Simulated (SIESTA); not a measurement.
**Short convergence ladders for Hf2Ga (Al2Cu type, I4/mcm, lowered to Fmm2 by one displaced Hf atom; 6 atoms in the cell)**

```
CELL_PARAMETERS angstrom
     -3.34916     3.34916     2.62829
      3.34916    -3.34916     2.62829
      3.34916     3.34916    -2.62829
ATOMIC_POSITIONS crystal
  Hf 0.65882 0.15882 0.81764
  Hf 0.34646 0.84646 0.19292
  Hf 0.15354 0.34646 0.50000
  Hf 0.84646 0.65354 0.50000
  Ga 0.25000 0.25000 0.00000
  Ga 0.75000 0.75000 0.00000
```

Base method: LDA PW92, numerical atomic orbitals DZP, PseudoDojo LDA standard norm-conserving potentials (rewritten from UPF to PSML) (SIESTA).

Base settings: XC.functional = LDA; XC.authors = PW92; potentials = PseudoDojo LDA standard; PAO.BasisSize = DZP; PAO.EnergyShift = 0.01 Ry; MeshCutoff = 300 Ry; kgrid.MonkhorstPack = 3 3 3; OccupationFunction = FD; ElectronicTemperature = 0.1 eV; MaxSCFIterations = 150.

Core times come from one kind of shared machine, to one figure; runs under 30 s give none.

**The cutoff of the real-space grid**

The steps at 210 and 270 Ry report the same used cutoff but give different values, so that figure alone does not fix the grid.

The k-mesh stays at the base's, so the ladder's end is converged at best in this setting alone.

Only quantities that move along the ladder and can be compared are tabulated.

```csv
MeshCutoff,free energy less the last step's (meV/atom),largest difference of a force vector from the last step's (eV/Å),core time / last (rough)
105 Ry (111 Ry used),-1.24,0.010,–
120 Ry (126 Ry used),0.08,0.009,–
135 Ry (160 Ry used),0.04,0.007,0.2
165 Ry (197 Ry used),-0.03,0.004,–
210 Ry (284 Ry used),0.02,0.004,0.2
270 Ry (284 Ry used),0.04,0.006,0.2
300 Ry (308 Ry used),-0.03,0.003,0.3
720 Ry (788 Ry used),0.00,0.000,1
```

Coarsest MeshCutoff that holds the forces within 0.005 eV/Å: not settled: the last two steps still differ by 0.003 eV/Å, over half the tolerance, so the ladder does not show it.

Coarsest MeshCutoff that holds the free energy within 0.5 meV/atom of the last step, with all finer ones: 120 Ry (126 Ry used); the step before is off by 1.2 meV/atom.

**The setting basis size**

Level: DFT, LDA PW92, numerical atomic orbitals TZDP, PseudoDojo LDA standard norm-conserving potentials (rewritten from UPF to PSML).

Moved along: PAO.BasisSize.

The second cell is the first with its lattice scaled by 0.98.

The mesh stays at the base's, so the ladder's end is converged at best in this setting alone.

The sets are ordered by size and need not be nested.

Only quantities that move along the ladder and can be compared are tabulated.

```tsv
basis (functions)	energy of the compressed cell less the first (meV/atom)	pressure (GPa)	largest difference of a force vector from the last step's (eV/Å)	core time / last (rough)
SZ (58)	-96.01	-16.83	0.340	–
SZP (80)	-36.37	-8.65	0.147	–
DZ (90)	-56.25	-11.36	0.215	–
DZP (112)	-38.28	-8.93	0.130	0.4
TZP (144)	-44.12	-9.72	0.053	0.5
TZDP (166)	-38.43	-8.90	0.000	1
```

Coarsest basis (functions) that holds the energy of the compressed cell less the first within 1 meV/atom: not settled: the last two steps still differ by 5.7 meV/atom, over half the tolerance, so the ladder does not show it.

Coarsest basis (functions) that holds the forces within 0.02 eV/Å: not settled: the last two steps still differ by 0.053 eV/Å, over half the tolerance, so the ladder does not show it.

Coarsest basis (functions) that holds the pressure within 1 GPa: not settled: the last two steps still differ by 0.82 GPa, over half the tolerance, so the ladder does not show it.

On the base run: the starting cell comes from a database of computed structures (which also holds hypothetical and non-ambient phases and stackings), without a prior relaxation at this level. Its lattice was rescaled by up to half a per cent. One atom was moved a little off its site on purpose. Values carry the incompleteness of an atom-centred basis. In the base run, with a pressure of about -9 GPa the cell is away from its equilibrium volume at this level. Without a gap this mesh is coarse (it stands for a supercell whose shortest vector is 16 Å).
